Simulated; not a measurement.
Data:

```yaml
crystal:
  lattice:
    - [3.99933, 0.00000, 0.00000]
    - [-1.99967, 3.32999, 0.00000]
    - [0.00000, 0.00000, 6.30573]
  atoms:
    - { symbol: Zn, position: [0.66612, 0.33224, 0.00140] }
    - { symbol: Zn, position: [0.33388, 0.66776, 0.50140] }
    - { symbol: S, position: [0.67168, 0.34336, 0.62380] }
    - { symbol: S, position: [0.32832, 0.65664, 0.12380] }
```

No spin polarisation.

All numbers come from PBE (plane waves to 420 eV, PAW, scalar-relativistic without spin-orbit coupling), earlier PAW set. Settings: 10×10×5 k-points, 0.05 eV Fermi–Dirac smearing.

Problem. Predict the band gap and gap character.

Solution. The band gap comes out as 1.87 eV and the gap character comes out as direct at Γ.

The cells carry an imposed strain or load. Stability against distortions was not tested. The cell was made from ZnS in the wurtzite structure (space group P6_3mc, No. 186) by this change: uniaxial strain ε_xx = +4.01 %.

The program is an electronic-structure code.
